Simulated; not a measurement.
Defect calculation: W on the Ga site (W_Ga) in beta Ga2O3

Computed with PBE, PAW (plane waves to 420 eV). The supercell holds 120 host sites (1×3×2 repeats of a cell of 20 atoms), with a 2×2×2 shifted k-point sampling for the final energies. Site at the start: the Ga(1) site. Charged cells carry a point-charge image correction with potential alignment at far atoms. Dielectric constants: PBE linear response of the host. Host gap at this level: 2.01 eV. A cell of this size leaves errors of a few tenths of an eV. The semilocal functional narrows the gap, so deep levels can fall outside it. Spin–orbit coupling is left out, which matters for these heavy elements. Each state is the lowest found from its start.

Charges with a result: +2, +1, 0, −1. Others weren't obtained, and one of them could lie lower, also by skipping a charge.

```json
[
 {"charge": "+2†", "moment (μB)": "1.0", "point group": "–", "largest move off a lattice site (Å)": "0.16", "image correction with alignment (eV)": "0.83", "above the lowest spin state (eV)": "0.00"},
 {"charge": "+1†", "moment (μB)": "1.0", "point group": "–", "largest move off a lattice site (Å)": "0.16", "image correction with alignment (eV)": "0.32", "above the lowest spin state (eV)": "0.00"},
 {"charge": "+1*", "moment (μB)": "not spin-polarised", "point group": "Cs", "largest move off a lattice site (Å)": "0.17", "image correction with alignment (eV)": "–", "above the lowest spin state (eV)": "0.19"},
 {"charge": "0†", "moment (μB)": "1.0", "point group": "–", "largest move off a lattice site (Å)": "0.16", "image correction with alignment (eV)": "0.00", "above the lowest spin state (eV)": "0.00"},
 {"charge": "0†", "moment (μB)": "1.0", "point group": "–", "largest move off a lattice site (Å)": "0.16", "image correction with alignment (eV)": "0.00", "above the lowest spin state (eV)": "0.00"},
 {"charge": "−1†", "moment (μB)": "not spin-polarised", "point group": "–", "largest move off a lattice site (Å)": "0.46", "image correction with alignment (eV)": "-0.09", "above the lowest spin state (eV)": "0.00"},
 {"charge": "−1†", "moment (μB)": "2.0", "point group": "–", "largest move off a lattice site (Å)": "0.35", "image correction with alignment (eV)": "-0.09", "above the lowest spin state (eV)": "0.02"}
]
```

* At this level the carrier isn't localised at the defect in the state so marked (charge +1, not spin-polarised). Such a state is shallow or no state of the defect, and this cell gives it no level.

† Not settled in this cell, so no level is given: charge +2: carriers not clearly localised; charge +1: a level filled in part, carriers not clearly localised, level within 0.1 eV of a band edge or past it; charge 0: level within 0.1 eV of a band edge or past it; charge −1: level within 0.1 eV of a band edge or past it.

Point groups are those of the whole cell at tolerances of 0.03 and 0.1 Å ("near" where only the looser one holds); none is given for unsettled states.

Starting moments that weren't kept: charge +1 began with 2 μB and ended with 1.0; charge 0 began with 3 μB and ended with 1.0; charge −1 began with 4 μB and ended with 2.0.

Not the lowest form: the same atoms on another site or from another start ended lower, by 0.68 eV at charge +2; by 0.95 eV at charge +1; by 1.04 eV at charge 0; by 1.07 eV at charge −1.

Flagged in the runs: a doubtful potential alignment, a host whose relaxation on this sampling wasn't shown to rest, a strain field that reaches the edge of the cell.
